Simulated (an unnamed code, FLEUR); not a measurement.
An unnamed-code input for a self-consistent single point of CsSbO3 (Pm-3m, 5 atoms in the cell) (DFT, PBEsol, plane waves, PAW files made with PBE):

Unnamed-code input:
```yaml
crystal:
  lattice:
    - [4.13166500, 0.00000000, 0.00000000]
    - [0.00000000, 4.13166500, 0.00000000]
    - [0.00000000, 0.00000000, 4.13166500]
  atoms:
    - { symbol: Cs, position: [0.00000000, 0.00000000, 0.00000000] }
    - { symbol: Sb, position: [0.50000000, 0.50000000, 0.50000000] }
    - { symbol: O, position: [0.50000000, 0.50000000, 0.00000000] }
    - { symbol: O, position: [0.00000000, 0.50000000, 0.50000000] }
    - { symbol: O, position: [0.50000000, 0.00000000, 0.50000000] }
kpoints:
  mp_grid: { grid: [8, 8, 8] }
hamiltonian:
  xc: pbesol
  pseudopotentials: { paw: { folder: ./paw }, kind: paw }
scf:
  occupations: { method: fermi_dirac, width: 0.1 }
output:
  forces: true
  eigenvalues: true
  stress: true
```

Problem. Give the FLEUR input for the same structure, mesh, smearing and functional.

Solution. This is the input that was run; spellings and numerical settings could be chosen otherwise.

Input of the input generator:

```
CsSbO3
&input film=f /
4.1316650000 0.0000000000 0.0000000000
0.0000000000 4.1316650000 0.0000000000
0.0000000000 0.0000000000 4.1316650000
1.8897261246
1.0 1.0 1.0

5
55 0.0000000000 0.0000000000 0.0000000000
51 0.5000000000 0.5000000000 0.5000000000
8 0.5000000000 0.5000000000 0.0000000000
8 0.0000000000 0.5000000000 0.5000000000
8 0.5000000000 0.0000000000 0.5000000000

&comp jspins=1 /
&exco xctyp='PBEs' /
&kpt div1=8 div2=8 div3=8 gamma=t /
&end /
```

```xml
<?xml version="1.0" encoding="UTF-8" standalone="no"?>
<fleurInput fleurInputVersion="0.39">
   <comment>
      CsSbO3                                                                                              
   </comment>
   <calculationSetup>
      <cutoffs Kmax="4.5" Gmax="18.0" GmaxXC="18.0" numbands="0"/>
      <scfLoop itmax="100" minDistance="0.00001" maxIterBroyd="25" imix="Anderson" alpha="0.05" precondParam="0.0" spinf="2.0"/>
      <coreElectrons ctail="T" frcor="F" kcrel="0" coretail_lmax="0"/>
      <xcFunctional name="PBEs" relativisticCorrections="F"/>
      <magnetism jspins="1"/>
      <soc l_soc="F" theta="0.0" phi="0.0" spav="F"/>
      <expertModes spex="0" secvar="F"/>
      <geometryOptimization l_f="T" forcealpha="1.0" forcemix="BFGS" epsdisp="0.00001" epsforce="0.00001"/>
      <ldaU l_linMix="F" mixParam="0.05" spinf="1.0"/>
   </calculationSetup>
   <cell>
      <bzIntegration valenceElectrons="42.0" mode="hist" fermiSmearingEnergy="0.00367493">
         <kPointListSelection listName="default-1"/>
         <!-- k-points included here -->
         <xi:include xmlns:xi="http://www.w3.org/2001/XInclude" href="kpts.xml"> </xi:include>
      </bzIntegration>
      <!-- symmetry operations included here -->
      <xi:include xmlns:xi="http://www.w3.org/2001/XInclude" href="sym.xml"> </xi:include>
      <bulkLattice scale="1.0">
         <bravaisMatrix>
            <row-1>    7.8077152885954586     0.0000000000000000     0.0000000000000000</row-1>
            <row-2>    0.0000000000000000     7.8077152885954586     0.0000000000000000</row-2>
            <row-3>    0.0000000000000000     0.0000000000000000     7.8077152885954586</row-3>
         </bravaisMatrix>
      </bulkLattice>
   </cell>
   <atomSpecies>
      <species name="Cesium (Cs)" element="Cs" atomicNumber="55">
         <mtSphere radius="2.68" gridPoints="925" logIncrement="0.014"/>
         <atomicCutoffs lmax="10" lnonsphr="8"/>
         <electronConfig flipSpins="F">
            <coreConfig>(1s1/2) (2s1/2) (2p1/2) (2p3/2) (3s1/2) (3p1/2) (3p3/2) (4s1/2) (3d3/2) (3d5/2) (4p1/2) (4p3/2) (4d3/2) (4d5/2)</coreConfig>
            <valenceConfig>(5s1/2) (5p1/2) (5p3/2) (6s1/2)</valenceConfig>
            <stateOccupation state="(6s1/2)" spinUp="0.5" spinDown="0.5"/>
         </electronConfig>
         <energyParameters s="6" p="6" d="5" f="4"/>
         <lo type="SCLO" l="0" n="5" eDeriv="0"/>
         <lo type="SCLO" l="1" n="5" eDeriv="0"/>
      </species>
      <species name="Antimony (Sb)" element="Sb" atomicNumber="51">
         <mtSphere radius="2.38" gridPoints="819" logIncrement="0.016"/>
         <atomicCutoffs lmax="10" lnonsphr="8"/>
         <electronConfig flipSpins="F">
            <coreConfig>(1s1/2) (2s1/2) (2p1/2) (2p3/2) (3s1/2) (3p1/2) (3p3/2) (4s1/2) (3d3/2) (3d5/2) (4p1/2) (4p3/2)</coreConfig>
            <valenceConfig>(5s1/2) (4d3/2) (4d5/2) (5p1/2) (5p3/2)</valenceConfig>
            <stateOccupation state="(5p1/2)" spinUp="0.5" spinDown="0.5"/>
            <stateOccupation state="(5p3/2)" spinUp="1.0" spinDown="1.0"/>
         </electronConfig>
         <energyParameters s="5" p="5" d="5" f="4"/>
         <lo type="SCLO" l="2" n="4" eDeriv="0"/>
      </species>
      <species name="Oxygen (O)" element="O" atomicNumber="8">
         <mtSphere radius="1.34" gridPoints="463" logIncrement="0.023"/>
         <atomicCutoffs lmax="6" lnonsphr="4"/>
         <electronConfig flipSpins="F">
            <coreConfig>(1s1/2)</coreConfig>
            <valenceConfig>(2s1/2) (2p1/2) (2p3/2)</valenceConfig>
            <stateOccupation state="(2p1/2)" spinUp="0.6666666666667" spinDown="0.6666666666667"/>
            <stateOccupation state="(2p3/2)" spinUp="1.3333333333333" spinDown="1.3333333333333"/>
         </electronConfig>
         <energyParameters s="2" p="2" d="3" f="4"/>
      </species>
   </atomSpecies>
   <atomGroups>
      <atomGroup species="Cesium (Cs)">
         <relPos label="                   1">.0000000000 .0000000000 .0000000000</relPos>
         <force calculate="T" relaxXYZ="TTT"/>
      </atomGroup>
      <atomGroup species="Antimony (Sb)">
         <relPos label="                   2">1.000/2.000 1.000/2.000 1.000/2.000</relPos>
         <force calculate="T" relaxXYZ="TTT"/>
      </atomGroup>
      <atomGroup species="Oxygen (O)">
         <relPos label="                   3">1.000/2.000 1.000/2.000 .0000000000</relPos>
         <relPos label="                   4">.0000000000 1.000/2.000 1.000/2.000</relPos>
         <relPos label="                   5">1.000/2.000 .0000000000 1.000/2.000</relPos>
         <force calculate="T" relaxXYZ="TTT"/>
      </atomGroup>
   </atomGroups>
   <output dos="F" band="F" slice="F">
      <checks vchk="F" cdinf="F"/>
      <bandDOS minEnergy="-.5*Htr" maxEnergy="0.5*Htr" sigma="0.015" storeEVData="T"/>
      <vacuumDOS vacdos="F" integ="F" star="F" nstars="0" locx1="0.0" locy1="0.0" locx2="0.0" locy2="0.0" nstm="0" tworkf="0.0"/>
      <unfoldingBand unfoldBand="F" supercellX="1" supercellY="1" supercellZ="1"/>
      <plotting iplot="0" polar="F">
         <plot TwoD="T" vec1="  1.0  0.0  0.0" vec2="  0.0  1.0  0.0" vec3="  0.0  0.0  1.0" zero="  0.0  0.0  0.0" file="plot"/>
      </plotting>
      <chargeDensitySlicing numkpt="0" minEigenval="0.0" maxEigenval="0.0" nnne="0" pallst="F"/>
      <specialOutput eonly="F"/>
      <magneticCircularDichroism mcd="F" energyLo="-10.0" energyUp="0.0"/>
   </output>
  <!-- We include the file relax.xml here to enable relaxations (see documentation) -->
  <xi:include xmlns:xi="http://www.w3.org/2001/XInclude" href="relax.xml"> <xi:fallback/> </xi:include>
</fleurInput>
```

Basis, cutoffs, solver keys and any potentials are the target program's own. This input uses DFT, PBEsol, all-electron FLAPW (FLEUR), scalar-relativistic valence.

The starting cell comes from a database of computed structures (which also holds hypothetical and non-ambient phases and stackings), without a prior relaxation at this level. Its lattice was rescaled by a random factor within 2.5 % of one. For this run, on top of that: lattice scaled by 0.98.
